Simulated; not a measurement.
The reference is Ta in the bcc (W type) structure (space group Im-3m, No. 229; relaxed with 0.1 eV smearing).

```
CELL_PARAMETERS angstrom
     -1.62703     1.62703     1.62703
      1.62703    -1.62703     1.62703
      1.62703     1.62703    -1.62703
ATOMIC_POSITIONS crystal
  Ta 0.00000 0.00000 0.00000
```

Cartesian axes are those of the cell as printed.

All numbers come from Kohn–Sham DFT with the LDA functional, run with PAW and 420 eV plane waves, without spin-orbit coupling.

Before the change:

The shortest interatomic distance comes out as 2.818 Å.

One thing is altered: uniaxial strain ε_zz = −1.50 %, all other strain components held at zero, atoms relaxed at fixed cell.

Question: What does the calculation give for the energy relative to the base after the change?

Answer: The energy increases by 3.7 meV/atom.

Question: Estimate the effect on the stress.

Answer: The stress (xx, yy, zz, yz, xz, xy; compression positive) amounts to (2.7, 2.7, 4.7, 0.0, 0.0, 0.0) GPa.

Stability against distortions was not tested. All final runs are without spin polarisation.
